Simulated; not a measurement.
Consider a periodic stack without vacuum, fcc Pt (0 0 1) on litharge SnO (0 0 1) (film strained to the substrate, started from cuts of the bulks and a machine-learned relaxation): substrate slab O6Sn4, film Pt12, surface cells [[0, 1], [-1, 0]] and [[0, -1], [2, 1]], film strained by -2.6 and -2.6 %, outermost planes O/O and Pt/Pt as cut, which need not be the usual terminations and can put a slab off its formula. Its start:

```yaml
crystal:
  lattice:
    - [3.86802, 0.00000, 0.01540]
    - [0.00000, 3.86802, -0.03315]
    - [-0.22788, -1.49331, 24.47941]
  atoms:
    - { symbol: O, position: [0.44891, 0.57773, 0.05500] }
    - { symbol: O, position: [0.94883, 0.07763, 0.05498] }
    - { symbol: O, position: [0.51304, 0.59307, 0.24999] }
    - { symbol: O, position: [0.01292, 0.09287, 0.25008] }
    - { symbol: Sn, position: [0.01065, 0.57259, 0.20211] }
    - { symbol: Sn, position: [0.45054, 0.08919, 0.08320] }
    - { symbol: O, position: [0.44215, 0.79112, 0.44703] }
    - { symbol: O, position: [0.94282, 0.29146, 0.44717] }
    - { symbol: Sn, position: [0.94201, 0.77796, 0.41892] }
    - { symbol: Sn, position: [0.51351, 0.11538, 0.29791] }
    - { symbol: Pt, position: [0.43545, 0.38407, 0.62100] }
    - { symbol: Pt, position: [0.93575, 0.88411, 0.62122] }
    - { symbol: Pt, position: [0.93135, 0.34305, 0.53451] }
    - { symbol: Pt, position: [0.43242, 0.84451, 0.53458] }
    - { symbol: Pt, position: [0.43647, 0.46853, 0.79364] }
    - { symbol: Pt, position: [0.93639, 0.96851, 0.79362] }
    - { symbol: Pt, position: [0.93643, 0.42735, 0.70805] }
    - { symbol: Pt, position: [0.43641, 0.92737, 0.70810] }
    - { symbol: Pt, position: [0.43914, 0.54719, 0.96731] }
    - { symbol: Pt, position: [0.93976, 0.04795, 0.96727] }
    - { symbol: Pt, position: [0.93726, 0.50873, 0.88052] }
    - { symbol: Pt, position: [0.43750, 0.00849, 0.88037] }
```

The start was prepared with a machine-learned potential, and the result is one local minimum, with the in-plane cell held and forces under 0.04 eV/Å; the film can end far from its bulk form.

All values below come from PBE (plane waves to 420 eV, PAW). Scalar-relativistic, without spin–orbit coupling; the runs are not spin-polarised. Its k-point mesh 8×8×1, Fermi–Dirac width 0.05 eV.

### Question
Predict the relaxed interface.

### Answer
```
Property                                                                                  Result
-------------------------------------------------------------------------------  ---------------
interface area                                                                           15.0 Å²
period                                                                                   23.98 Å
gaps between the outermost planes at the two interfaces                          1.98 and 1.98 Å
O–Pt contacts across the interfaces within 1.22 times the sum of covalent radii   4, mean 1.99 Å
```
